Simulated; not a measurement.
**Energy of hypothetical WC-type SnTe (space group No. 187) less that of rock-salt SnTe (cubic form, which distorts at low temperature), by level of theory**

No measured value is used here.

| level (code) | value (meV/atom) |
|---|---|
| PBE | 129 |
| PBEsol | 124 |
| PBE-D3(BJ) | 130 |
| r²SCAN | (withheld) |

Complete the blanks.


- r²SCAN, value (meV/atom): 152

PBE-D3(BJ): a distance lies near a switch of the dispersion term, which can move the cell. Each level is taken at its own relaxed cell. The program's density-functional and Hartree–Fock values are scalar-relativistic unless marked +SOC, with PAW data made under PBE.
